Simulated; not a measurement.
Computed paths: interstitial Al in tetragonal SrTiO3, charge state +3

Consider interstitial Al in tetragonal SrTiO3, charge state +3. All values below come from PBE, PAW (plane waves to 420 eV).

Cell of 80 host sites held at the relaxed PBE lattice; one k-point at (0.250, 0.250, 0.250); Fermi-Dirac width 0.01 eV, spin-restricted; finite-size errors left in. Static, classical nuclei. The charge state is imposed; whether it is stable for some Fermi level was not computed. Sites that were not tried may lie lower.

Barriers: single points on a 2×2×2 k-point mesh shifted by half a step at the bands' geometries.

| Route | Start site over the lowest site run (eV) | Hop (Å) | Forward barrier (eV) | Backward barrier (eV) | Neighbours at the start | Neighbours at the saddle | Saddle order | Forward, on the band's own sampling (eV) |
|---|---|---|---|---|---|---|---|---|
| a concerted move, in which Al travels most | 0.00 | 1.09 | 1.04 | 0.86 | O at 1.71, O at 1.87, 2 O at 1.89, O at 1.90 Å | O at 1.68, 2 O at 1.69 Å | not checked | 1.03 |

Paths come from nudged elastic bands with a climbing image.   A further band (a concerted move, in which O travels most, 1.16 Å) gave 0.55 eV forward on its own sampling, 0.55 eV above the lowest site run, but a shoulder points to a second hump between its images, so it is not taken as a result. A further band (a concerted move, in which Al travels most, 1.00 Å) gave 0.28 eV forward on its own sampling, 0.47 eV above the lowest site run, but a shoulder points to a second hump between its images, so it is not taken as a result.

The whole set of runs took roughly 8 core-hours.
